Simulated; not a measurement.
Input and output of a self-consistent single point for FeCo (Pm-3m, 2 atoms in the cell) (unnamed code).

Method: PBE (plane waves, PAW; the unnamed code).

```xyz
2
Lattice="2.8570 0.0000 0.0000 0.0000 2.8570 0.0000 0.0000 0.0000 2.8570" Properties=species:S:1:pos:R:3 pbc="T T T"
Co     0.0000     0.0000     0.0000
Fe     1.4285     1.4285     1.4285
```
Moments meant for the start (each program seeds them in its own way; μB, in the order of the atoms Co Fe): 3.0 4.0.

Reference input (self-consistent single point, DFT, PBE, plane waves, default PAW files): basis.ecutwfc = 420 eV; kpoints.mp_grid.grid = 15 15 15; kpoints.mp_grid.shift = 0.5 0.5 0.5; hamiltonian.xc = pbe; hamiltonian.pseudopotentials = {kind: paw} (the program's default PAW files); magnetization.spin_polarized = true; scf.occupations.method = cold; scf.occupations.width = 0.1 eV. This run's input differs from it in these lines:

Unnamed-code input:
```diff
@@ -12,3 +12,3 @@
 kpoints:
-  mp_grid: { grid: [15, 15, 15], shift: [0.5, 0.5, 0.5] }
+  mp_grid: { grid: [11, 11, 11], shift: [0.5, 0.5, 0.5] }
 hamiltonian:
```

Output, abridged:

```
SCF iter   1: F=—  HF=-9606.627257 eV  |F-HF|=—  |Δ(HF+E_count)|=         —  Δρ=1.46e-1 (↑1.46e-1 ↓5.88e-2)  dr2=2.02e0  dr2_m=1.91e0  M=4.811 μB ∫|m|=4.915 μB  β_m=0.30  ethr=3.10e-3  ⟨swp⟩=4.7  Hψ=9760  notcnv=0
Mixer restart at iter 1: flushing history
all-band conjugate gradients solve this SCF's bands
preconditioner: auto → none
   [... lines left out ...]
SCF iter  14: F=—  HF=-9606.766105 eV  |F-HF|=—  |Δ(HF+E_count)|=   4.89e-9  S|Δr|=    0.00e0  Δρ=2.10e-5 (↑2.77e-6 ↓2.10e-5)  dr2=1.09e-7  dr2_m=2.01e-8  M=4.582 μB ∫|m|=4.852 μB  β_m=0.83  ethr=3.03e-10  ⟨swp⟩=6.7  Hψ=9270  notcnv=0
SCF iter  15: F=-9606.766105 eV  HF=-9606.766105 eV  |F-HF|=2.29e-10  |Δ(HF+E_count)|=   4.92e-9  S|Δr|=    0.00e0  Δρ=1.26e-6 (↑2.46e-7 ↓1.26e-6)  dr2=2.88e-10  dr2_m=1.15e-10  M=4.582 μB ∫|m|=4.852 μB  ethr=3.03e-10  ⟨swp⟩=3.1  Hψ=6655  notcnv=0
SCF 1 converged in 15 iterations: F = -9606.766105 eV  dr2 = 2.88e-10
Stability not checked (fill_not_monotonic)
Magnetization: 4.5818 μB (18.7909 up, 14.2091 down)
Absolute magnetization: 4.8525 μB (∫|ρ↑−ρ↓|, with the PAW one-centre terms)
Spin contamination: 0.0870 ħ² per cell (⟨S²⟩ above its minimum at these occupations)
Per-site moments (μB) at R_I (Å): [(1.846108464113027, 1.0206217636775083), (2.842628095909994, 1.0206217636775083)]
Free energy (F): -9606.766105 eV
Internal energy: -9606.763712 eV  (E = F + TS)
E sigma→0 (E₀):  -9606.765308 eV
Entropy (-TS):   -0.002393 eV (-1.197 meV/atom)
Fermi energy:    18.101949 eV
   [... lines left out ...]
  atom   2  Fe     0.00000000    -0.00000000    -0.00000000
--- Stress (GPa, compression-positive) ---
       -2.053057       0.000000       0.000000
        0.000000      -2.053057       0.000000
        0.000000       0.000000      -2.053057
  P = ⅓ Tr σ = -2.0531 GPa (-20.531 kbar)
  The stress holds the Pulay correction. Without it, at fixed plane waves, as pw.x and ABINIT print it: P = -2.1959 GPa
```

The run converged in 15 iterations. Against the reference run the free energy is nearly the same (within 1 meV/atom), the pressure goes from -2.44 to -2.05 GPa and the size of the net moment hardly changes (2.28 to 2.29 μB/atom).

The starting cell comes from a database of published, mostly measured structures (it also holds non-ambient and calculated ones), without a prior relaxation at this level. The magnetic order is the one reached from the typed start; others were not searched systematically. The unnamed code's pressure includes its estimate of the finite-basis (Pulay) stress.
